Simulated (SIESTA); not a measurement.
Band structure of PtS (P1, 4 atoms in the cell).

```
CELL_PARAMETERS angstrom
      3.49446     0.00000     0.00000
      0.00000     3.49446     0.00000
      0.00000     0.00000     6.11629
ATOMIC_POSITIONS crystal
  Pt 0.50866 0.00831 0.49944
  Pt 0.98384 0.49218 0.01744
  S  0.98922 0.00153 0.72923
  S  0.01828 0.99799 0.25389
```

Computed with LDA PW92, numerical atomic orbitals DZP, PseudoDojo LDA standard norm-conserving potentials (rewritten from UPF to PSML) (SIESTA).

Settings: XC.functional = LDA; XC.authors = PW92; potentials = PseudoDojo LDA standard; PAO.BasisSize = DZP; PAO.EnergyShift = 0.005 Ry; MeshCutoff = 400 Ry; kgrid.MonkhorstPack = 6 6 4; OccupationFunction = FD; ElectronicTemperature = 20 meV; MaxSCFIterations = 150; SCF.Mixer.Method = Broyden; SCF.Mixer.Weight = 0.2; SCF.Mixer.History = 8; SCF.DM.Tolerance = 1.0E-05.

The starting cell comes from a database of computed structures (which also holds hypothetical and non-ambient phases and stackings), without a prior relaxation at this level. Its atoms were displaced at random from the sites of space group no. 131. Spin-orbit coupling is off. Spin polarisation is off. Values carry the incompleteness of an atom-centred basis.

Predict the gap along the standard path and the places of the band edges.

The gap along the path is 0.01 eV, from a point between M and A to a point between M and A; the smallest direct gap on it is 0.03 eV.

Levels in eV from the top of the valence band on the path, bands 21 to 25:
```tsv
point	21	22	23	24	25
Γ	-2.08	-2.06	-1.88	-1.22	2.97
X	-2.08	-0.90	-0.74	-0.63	1.03
M	-2.40	-1.97	-0.20	-0.03	0.02
Z	-2.15	-1.99	-0.60	-0.19	0.90
R	-2.07	-1.93	-1.80	-0.79	1.58
A	-1.36	-1.05	-0.38	-0.23	0.83
```

Higher empty bands are left out: an atom-centred basis made for the valence describes them poorly.
